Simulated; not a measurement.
Starting geometry of a relaxation of a model of amorphous Se$_{65}$, as an ab initio quench left it, thermal displacements included (the thermostat lags, so the frame can be far hotter than the set 300 K). It is a model cell: composition and starting density were chosen by hand, and all elements were melted together.

```
Se
1.0
   12.65174     0.00000     0.00000
    0.00000    12.65174     0.00000
    0.00000     0.00000    12.65174
Se
65
Cartesian
  9.67007   5.40827   8.95926
  4.56959   1.10814   5.22066
 10.93466  11.65361  10.64443
  4.66181   0.72338   7.63647
  5.37499  11.86923   4.15928
  3.17521   5.90604   2.56050
  7.68746   2.16728   4.01625
  1.44079  11.85666   1.62381
 11.09658   3.20430  11.85051
  8.01746  10.11144   1.91197
  7.63892  11.71669   0.07589
  4.19782  11.04953   7.77607
  4.48682   4.30811   7.52387
  7.91622   8.27579   7.72463
  6.11334   8.84292   1.84248
 10.76121   7.67341   0.87123
 12.44861   7.20148   2.38295
  5.28103   2.92508  11.43024
  9.28757   4.63515  11.21568
  3.27001   7.89308   6.51552
 12.57163  10.04514  11.39108
  0.51195   5.87172   6.88442
  3.13543  10.97512   4.01263
 11.01513   6.40766   5.78071
  4.47024   6.50913  11.70811
  8.11850   7.43731   5.24335
  9.81634  12.58340  12.46550
  6.90201   7.15372  11.61038
  9.56107   0.63004   3.73527
  5.98529   6.82407   4.68442
  5.75774   4.41682   5.45908
  5.67416   0.68242  10.94367
 11.88413   1.41817   5.83408
 10.01917   4.15100   2.11705
  4.09958  10.43688  11.43024
  9.80322   3.44918   7.73722
 12.46465   4.08857   2.86697
  6.74362   3.25051   0.62036
  5.97267   5.24828   9.11006
  5.78076   7.57794   8.40816
  0.44576   4.48017  12.36205
 11.87620   7.80547  11.49762
  8.92550  11.30404   4.77958
  0.92804   1.26404   8.95201
 12.52596  11.12060   3.25152
  7.78126  11.44063   8.33551
  3.98579  12.40569  12.60556
  2.45801   2.36117  10.16257
  7.15477   6.69131   1.31833
  0.52067   1.16900   0.53689
  0.01616   1.74043   2.83273
  8.08175   0.88979   9.37949
  2.91891   8.60429   4.21193
  3.14084   3.84386   1.44714
  0.07481  11.83322   5.53412
  3.32344   7.43464   0.83275
  7.71662   2.32655   7.34141
  4.97230   2.52929   2.24341
  1.27599   2.14137   6.74472
  2.78960  10.69028   9.60756
 11.72103   8.25021   4.35896
  1.27797   7.86520   7.76725
  9.13023   4.12640   4.23990
  9.63875  11.18154   6.97694
  1.57444   4.64810  10.43224
```

These are PBE-D3(BJ), scalar-relativistic without spin-orbit coupling, PAW (unnamed code default set, large-core Se) (plane waves to 420 eV) values and carry that method's errors. Sampling: one k-point at (1/4, 1/4, 1/4); Fermi-Dirac width 0.05 eV; no spin polarisation. The cell may change its volume, not its shape.

Neighbours within Se-Se 2.64 Å count as bonded.

Question: What does the relaxation do?

Answer: The energy falls by 44 meV/atom in 37 steps, and the largest force component goes from 1.25 to 0.025 eV/Å. The run converged. The volume changes by -3.1 %, to 1962.5 Å³ (the energy change holds a step of up to some meV/atom where a fresh plane-wave basis is taken at the new cell). Stress components of up to 0.2 GPa stay. Mean coordination at one set of cut-offs (metal atoms count anions alone where O, N, F or Cl are present): Se 2.00 to 2.00.

Question: How do the atoms move (Å, apart from the cell's own change and a common shift)?

Answer: 
| atom | dx | dy | dz |
|---|---|---|---|
| Se14 | -1.21 | 0.42 | -0.85 |
| Se26 | -0.47 | -0.60 | 0.60 |
| Se30 | -0.16 | -0.71 | -0.28 |
| Se34 | -0.14 | 0.59 | 0.35 |
| Se36 | 0.19 | 0.65 | 0.07 |
| Se31 | -0.47 | -0.45 | -0.15 |
| Se52 | 0.53 | 0.36 | 0.05 |
| Se15 | 0.31 | -0.08 | 0.56 |
| Se57 | 0.25 | 0.48 | 0.34 |
| Se1 | -0.15 | 0.58 | 0.17 |
| Se64 | 0.45 | -0.10 | 0.36 |
| Se7 | 0.25 | -0.44 | -0.28 |
| Se43 | 0.09 | -0.38 | 0.42 |
| Se29 | 0.19 | -0.51 | 0.09 |
| Se46 | 0.39 | 0.29 | 0.25 |
| Se10 | 0.33 | 0.01 | 0.44 |
| Se40 | -0.31 | 0.12 | 0.41 |
| Se2 | -0.40 | -0.20 | 0.27 |
| Se8 | 0.30 | 0.39 | -0.15 |
| Se21 | 0.13 | 0.17 | 0.46 |
| Se56 | -0.27 | -0.37 | -0.17 |
| Se54 | 0.06 | -0.46 | 0.14 |
| Se18 | 0.28 | -0.17 | -0.35 |
| Se32 | 0.39 | -0.27 | 0.03 |
| Se11 | 0.15 | -0.01 | 0.43 |
| Se63 | -0.14 | -0.38 | 0.22 |
| Se47 | 0.36 | -0.26 | -0.08 |
| Se39 | 0.05 | 0.16 | -0.41 |
| Se55 | 0.17 | 0.05 | -0.40 |
| Se19 | -0.06 | 0.41 | 0.13 |
| Se58 | 0.38 | -0.06 | -0.20 |
| Se45 | 0.07 | 0.15 | -0.40 |
| Se17 | 0.26 | 0.29 | 0.10 |
| Se44 | -0.30 | 0.14 | -0.20 |
| Se35 | -0.17 | -0.35 | -0.01 |
| Se50 | 0.18 | 0.31 | -0.15 |
| Se9 | -0.12 | 0.25 | -0.26 |
| Se25 | -0.12 | -0.32 | -0.15 |
| Se59 | -0.18 | 0.29 | -0.15 |
| Se23 | 0.09 | -0.17 | -0.31 |
| Se6 | 0.08 | -0.35 | 0.04 |
| Se51 | -0.17 | 0.26 | -0.17 |
| Se37 | -0.21 | 0.27 | -0.03 |
| Se28 | -0.31 | 0.06 | 0.13 |
| Se38 | 0.09 | 0.10 | -0.29 |
| Se24 | -0.12 | 0.28 | -0.06 |
| Se16 | 0.11 | -0.27 | 0.01 |
| Se22 | -0.27 | -0.06 | -0.10 |
| Se33 | -0.05 | -0.03 | -0.29 |
| Se60 | -0.28 | -0.04 | -0.04 |
| Se13 | -0.25 | 0.08 | -0.09 |
| Se4 | 0.13 | -0.18 | 0.15 |
| Se42 | 0.23 | 0.11 | 0.07 |
| Se61 | -0.04 | 0.24 | 0.02 |
| Se27 | 0.10 | 0.06 | 0.21 |
| Se65 | 0.08 | -0.02 | -0.22 |
| Se3 | 0.05 | -0.13 | 0.19 |
| Se41 | -0.10 | 0.13 | -0.15 |
| Se53 | 0.15 | -0.13 | -0.09 |
| Se12 | -0.12 | -0.18 | 0.01 |
| Se48 | -0.07 | -0.03 | -0.17 |
| Se62 | -0.07 | -0.04 | -0.11 |
| Se49 | -0.11 | -0.01 | 0.05 |
| Se5 | -0.03 | 0.04 | 0.04 |
| Se20 | 0.00 | 0.00 | -0.05 |
